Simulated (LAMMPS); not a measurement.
One boundary with several potentials: a symmetric tilt boundary about [001] in Cu (fcc), boundary plane (810) of one grain on (8-10) of the other, Σ65.

Interatomic potentials used:
- EAM-type AlCu.eam.alloy: classical force field (static), pair style eam/alloy, file AlCu.eam.alloy (LAMMPS); Cai and Ye, Phys Rev B, 54, 8398-8410 (1996)
- EAM-type CuNi.eam.alloy: classical force field (static), pair style eam/alloy, file CuNi.eam.alloy (LAMMPS); Onat and Durukanoglu, J Phys Cond Matt, 26, 035404 (2014)
- EAM-type Cu_mishin1.eam.alloy: classical force field (static), pair style eam/alloy, file Cu_mishin1.eam.alloy (LAMMPS); Mishin, Phys Rev B, 63, 224106 (2001)
- EAM-type smf7: classical force field (static), pair style eam, the elements' _smf7.eam files (smf7) (LAMMPS); Foiles, Phys Rev B 32, 7685 (1985)
- EAM-type universal-3 set of Foiles, Baskes and Daw: classical force field (static), pair style eam, the elements' _u3.eam files (universal-3 set of Foiles, Baskes and Daw) (LAMMPS); Foiles et al, Phys Rev B, 33, 7983 (1986)

```json
[
 {"potential": "EAM-type AlCu.eam.alloy", "energy": "0.721 J/m²", "excess volume": "0.16 Å", "lattice constant": "3.615 Å"},
 {"potential": "EAM-type CuNi.eam.alloy", "energy": "0.748 J/m²", "excess volume": "0.19 Å", "lattice constant": "3.615 Å"},
 {"potential": "EAM-type Cu_mishin1.eam.alloy", "energy": "0.757 J/m²", "excess volume": "0.15 Å", "lattice constant": "3.615 Å"},
 {"potential": "EAM-type smf7", "energy": "0.727 J/m²", "excess volume": "0.16 Å", "lattice constant": "3.615 Å"},
 {"potential": "EAM-type universal-3 set of Foiles, Baskes and Daw", "energy": "0.731 J/m²", "excess volume": "0.14 Å", "lattice constant": "3.615 Å"}
]
```

Caution (row EAM-type Cu_mishin1.eam.alloy): the lowest energy was reached by under three starts, so a lower structure may have been missed.
